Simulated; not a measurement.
Consider a periodic stack without vacuum, bcc W (1 1 0) on wurtzite GaN (0 0 1) (film strained to the substrate, faces as cut): substrate slab Ga30N30, film W24, surface cells [[-2, 1], [-1, -2]] and [[5, 3], [-2, 0]], film strained by +1.1 and +3.2 %, faces N/Ga and W/W as cut (like faces can put a slab off its formula). Its start:

```
CELL_PARAMETERS angstrom
      8.51461     0.00020    -0.10818
     -1.82442     5.26738     0.04413
     -0.97137    -0.86795    24.97986
ATOMIC_POSITIONS crystal
  Ga 0.38801 0.55281 0.06478
  Ga 0.58950 0.16045 0.06768
  Ga 0.98460 0.36073 0.06551
  Ga 0.19214 0.95939 0.06570
  Ga 0.78622 0.76750 0.06604
  Ga 0.60669 0.50662 0.17170
  Ga 0.80805 0.10921 0.17097
  Ga 0.20722 0.30864 0.17105
  Ga 0.40704 0.90524 0.17070
  Ga 0.00734 0.70917 0.17127
  N  0.40184 0.56561 0.14389
  N  0.60283 0.17124 0.14633
  N  0.00351 0.37536 0.14390
  N  0.20117 0.97117 0.14360
  N  0.80217 0.76860 0.14392
  N  0.58309 0.48009 0.03585
  N  0.78211 0.09663 0.04287
  N  0.17494 0.28345 0.03383
  N  0.38953 0.88539 0.04282
  N  0.98438 0.69857 0.03048
  Ga 0.42656 0.59014 0.27640
  Ga 0.62655 0.18969 0.27592
  Ga 0.02701 0.39014 0.27639
  Ga 0.22694 0.98991 0.27626
  Ga 0.82698 0.79063 0.27638
  Ga 0.64598 0.53899 0.38132
  Ga 0.84554 0.13906 0.38135
  Ga 0.24650 0.33880 0.38158
  Ga 0.44593 0.93885 0.38158
  Ga 0.04581 0.73940 0.38147
  N  0.44099 0.60177 0.35468
  N  0.64065 0.20157 0.35436
  N  0.04140 0.40192 0.35473
  N  0.24115 0.00160 0.35462
  N  0.84108 0.80192 0.35460
  N  0.62202 0.52063 0.24975
  N  0.82260 0.11964 0.24928
  N  0.22163 0.31895 0.24932
  N  0.42115 0.91834 0.24917
  N  0.02193 0.71981 0.24940
  Ga 0.46660 0.62131 0.48692
  Ga 0.66448 0.22208 0.48688
  Ga 0.06528 0.42029 0.48598
  Ga 0.26417 0.01879 0.48706
  Ga 0.86411 0.82199 0.48689
  Ga 0.68707 0.56745 0.59624
  Ga 0.88720 0.18144 0.59377
  Ga 0.28876 0.36866 0.59344
  Ga 0.48417 0.96632 0.59484
  Ga 0.07785 0.76201 0.59379
  N  0.48281 0.63180 0.56606
  N  0.67845 0.23306 0.56501
  N  0.08115 0.43251 0.56362
  N  0.27792 0.02752 0.56567
  N  0.87726 0.83428 0.56553
  N  0.66021 0.55077 0.45959
  N  0.85931 0.15061 0.45960
  N  0.26157 0.35015 0.46007
  N  0.45984 0.94971 0.46011
  N  0.05929 0.75049 0.45972
  W  0.53634 0.68478 0.69210
  W  0.54601 0.19082 0.69611
  W  0.88033 0.01723 0.69630
  W  0.88742 0.52020 0.69379
  W  0.21469 0.85748 0.69629
  W  0.20776 0.35409 0.69683
  W  0.39589 0.28582 0.78200
  W  0.39767 0.78476 0.78285
  W  0.72767 0.61694 0.78171
  W  0.72787 0.11554 0.78040
  W  0.06061 0.45018 0.78319
  W  0.06193 0.94821 0.78228
  W  0.24397 0.88355 0.87185
  W  0.24661 0.38437 0.87178
  W  0.57672 0.21404 0.87081
  W  0.57951 0.71502 0.87023
  W  0.91382 0.04202 0.87126
  W  0.91059 0.54250 0.87014
  W  0.09727 0.46634 0.95853
  W  0.08894 0.97542 0.95760
  W  0.42040 0.83291 0.95854
  W  0.44373 0.32622 0.95801
  W  0.76764 0.62575 0.95750
  W  0.76149 0.12474 0.95762
```

The start was prepared with a machine-learned potential and then five earlier steps of this PBE relaxation, so it is already close to the minimum. The result is one local minimum, with the in-plane cell held and forces under 0.04 eV/Å; the film can end far from its bulk form.

Computed with PBE (plane waves to 420 eV, PAW). No spin–orbit coupling; the runs are not spin-polarised. Its k-point mesh 3×5×1, Fermi–Dirac width 0.05 eV.

Task: Predict the relaxed interface.

Result: 
| Property | Result |
|---|---|
| interface area | 44.9 Å² |
| period | 24.96 Å |
| gaps between the outermost planes at the two interfaces | 2.40 and 1.76 Å |
| Ga–W contacts across the interfaces within 1.22 times the sum of covalent radii | 24, mean 3.08 Å |
| N–W contacts across the interfaces within 1.22 times the sum of covalent radii | 9, mean 2.37 Å |
